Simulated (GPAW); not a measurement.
## Input and output of a self-consistent single point for HfS₂ (P-3m1, 3 atoms in the cell) (GPAW)

Method: PBE, GPAW PAW datasets PBE (gpaw-data 1.0.1) (plane waves; GPAW 25.7.0).

The input file:

```python
from ase import Atoms
from ase.units import GPa
from gpaw import GPAW

atoms = Atoms(['Hf', 'S', 'S'],
              cell=[[3.617094, 0.000000, 0.000000],
                    [-1.808547, 3.132495, 0.000000],
                    [0.000000, 0.000000, 6.018016]],
              positions=[[0.000000, 0.000000, 0.000000],
                         [1.808549, 1.044164, 4.597463],
                         [-0.000002, 2.088331, 1.420553]],
              pbc=True)

calc = GPAW(mode={'name': 'pw', 'ecut': 550},
            xc='PBE',
            kpts={'size': (7, 7, 4), 'gamma': True},
            occupations={'name': 'fixed-uniform'},
            nbands=-6,
            convergence={'density': 1e-05, 'bands': -4},
            symmetry={'symmorphic': False, 'tolerance': 0.0005},
            maxiter=100,
            txt='-')

atoms.calc = calc

energy = atoms.get_potential_energy()
print('Energy (eV):', round(energy, 6))
forces = atoms.get_forces()
print('Forces (eV/Ang):')
print(forces.round(5))
stress = atoms.get_stress()
print('Stress (GPa, Voigt):', (stress / GPa).round(4))
```

Log, with long lists cut:

```
Input parameters:
  convergence: {bands: -4,
                density: 1e-05}
  kpts: {gamma: True,
         size: (7, 7, 4)}
  maxiter: 100
  mode: {ecut: 550,
         name: pw}
  nbands: -6
  occupations: {name: fixed-uniform}
  symmetry: {symmorphic: False,
             tolerance: 0.0005}
  xc: PBE

species:
  Hf:
    name: Hafnium
    Z: 72.0
    valence: 12
    core: 60
    charge: 0.0
    file: Hf.PBE.gz

    # Using partial waves for Hf as LCAO basis

  S:
    name: Sulfur
    Z: 16.0
    valence: 6
    core: 10
    charge: 0.0
    file: S.PBE.gz

    # Using partial waves for S as LCAO basis

Reference energy: -431601.355070  # eV

Spin-paired calculation

Convergence criteria:
 Maximum [total energy] change in last 3 cyles: 0.0005 eV / valence electron
 Maximum integral of absolute [dens]ity change: 1e-05 electrons / valence electron
 Maximum integral of absolute [eigenst]ate change: 4e-08 eV^2 / valence electron
 Maximum number of scf [iter]ations: 100

Symmetries present (total): 12
Symmetries with fractional translations: 0
196 k-points: 7 x 7 x 4 Monkhorst-Pack grid + [0.000000,0.000000,1/8]
28 k-points in the irreducible part of the Brillouin zone
       k-points in crystal coordinates                weights
   0:     0.00000000    0.00000000    0.00000000          1/196
   1:     0.00000000    0.00000000    0.25000000          2/196
   2:     0.00000000    0.00000000    0.50000000          1/196
   [... 7 lines left out ...]
          ...
  27:     0.42857143    0.42857143    0.50000000          6/196

Wave functions: Plane wave expansion
  Cutoff energy: 550.000 eV
  Number of coefficients (min, max): 1932, 2014
  Pulay-stress correction: 0.000000 eV/Ang^3 (de/decut=0.000000)

Occupation numbers: # Uniform distribution of occupation numbers

Eigensolver

Densities:
  Coarse grid: 20*20*35 grid
  Fine grid: 40*40*70 grid
  Total Charge: 0.000000

Density mixing:
  Method: separate
  Backend: pulay
  Linear mixing parameter: 0.05
  old densities: 5
  Damping of long wavelength oscillations: 50

Hamiltonian:
  XC and Coulomb potentials evaluated on a 40*40*70 grid
  External potential:
    NoExternalPotential

XC parameters: PBE with 2 nearest neighbor stencil

Number of atoms: 3
Number of atomic orbitals: 21
Number of bands in calculation: 18
Number of valence electrons: 24
Bands to converge: 14

Density initialized from atomic densities
  18 bands from LCAO basis set

Atomic positions and initial magnetic moments

Positions:
   0 Hf     0.000000    0.000000    0.000000    ( 0.0000,  0.0000,  0.0000)
   1 S      1.808549    1.044164    4.597463    ( 0.0000,  0.0000,  0.0000)
   2 S     -0.000002    2.088331    1.420553    ( 0.0000,  0.0000,  0.0000)

Unit cell:
           periodic     x           y           z      points  spacing
  1. axis:    yes    3.617094    0.000000    0.000000    20     0.1566
  2. axis:    yes   -1.808547    3.132495    0.000000    20     0.1566
  3. axis:    yes    0.000000    0.000000    6.018016    35     0.1719

  Lengths:   3.617094   3.617094   6.018016
  Angles:   90.000000  90.000000 120.000002

Effective grid spacing dv^(1/3) = 0.1695

     iter     time        total  log10-change:
                         energy   eigst   dens
iter:   1 --:--:--   -21.146638   +0.63
iter:   2 --:--:--   -21.006693   -0.23  -1.05
iter:   3 --:--:--   -20.486546   -1.16  -1.09
iter:   4 --:--:--   -20.400940   -1.31  -1.31
iter:   5 --:--:--   -20.556808   -1.10  -1.45
iter:   6 --:--:--   -20.516212   -1.13  -1.54
iter:   7 --:--:--   -20.444199   -1.41  -1.60
iter:   8 --:--:--   -20.394304   -1.87  -1.78
iter:   9 --:--:--   -20.393989   -3.24  -2.56
iter:  10 --:--:--   -20.393983c  -3.80  -2.81
iter:  11 --:--:--   -20.393631c  -4.00  -2.85
iter:  12 --:--:--   -20.393633c  -3.93  -3.15
iter:  13 --:--:--   -20.393588c  -5.02  -3.38
iter:  14 --:--:--   -20.393588c  -5.62  -3.57
iter:  15 --:--:--   -20.393614c  -4.91  -3.59
   [... 3 lines left out ...]
iter:  19 --:--:--   -20.393585c  -5.83  -3.93
iter:  20 --:--:--   -20.393583c  -6.50  -3.93
iter:  21 --:--:--   -20.393582c  -6.75  -4.21
iter:  22 --:--:--   -20.393583c  -6.29  -4.33
iter:  23 --:--:--   -20.393582c  -6.53  -4.13
iter:  24 --:--:--   -20.393582c  -8.58c -4.83
iter:  25 --:--:--   -20.393582c  -9.07c -4.98
iter:  26 --:--:--   -20.393582c  -8.43c -5.04c

Converged after 26 iterations.

Dipole moment: (0.000000, 0.000000, 0.000000) |e|*Ang

Energy contributions relative to reference atoms: (reference = -431601.355070)

Kinetic:        +25.821028
Potential:      -27.576531
External:        +0.000000
XC:             -18.399955
Entropy (-ST):   +0.000000
Local:           -0.238125
SIC:             +0.000000
--------------------------
Free energy:    -20.393582
Extrapolated:   -20.393582

Showing only first 2 kpts
 Kpt  Band  Eigenvalues  Occupancy
  0    10      4.98431    2.00000
  0    11      4.98432    2.00000
  0    12      7.03526    0.00000
  0    13      7.03530    0.00000

  1    10      4.93802    2.00000
  1    11      4.93803    2.00000
  1    12      7.01973    0.00000
  1    13      7.01977    0.00000

Fermi level: 5.61535

Gap: 1.219 eV
Transition (v -> c):
  (s=0, k=4, n=11, [0.14, 0.00, 0.00]) -> (s=0, k=21, n=12, [0.43, 0.00, 0.50])
Direct/indirect transitions are different
Direct gap: 1.913 eV
Transition at: (s=0, k=10, n=11, [0.29, 0.00, -0.25])
Energy (eV): -20.393582

Forces in eV/Ang:
  0 Hf   -0.00000    0.00000    0.00000
  1 S     0.00000    0.00000   -0.48381
  2 S     0.00000    0.00000    0.48381

Stress tensor:
    -0.023818     0.000000     0.000000
     0.000000    -0.023818    -0.000000
     0.000000    -0.000000    -0.026641
Stress (GPa, Voigt): [-3.816  -3.816  -4.2683 -0.      0.      0.    ]
```

The run converged in 26 iterations. GPAW prints stress with tension positive.

The starting cell comes from a database of computed structures (which also holds hypothetical and non-ambient phases and stackings), without a prior relaxation at this level. Its lattice was rescaled by a random factor within 2.5 % of one. Spin-orbit coupling is off. With a pressure of about 4 GPa the cell is away from its equilibrium volume at this level.
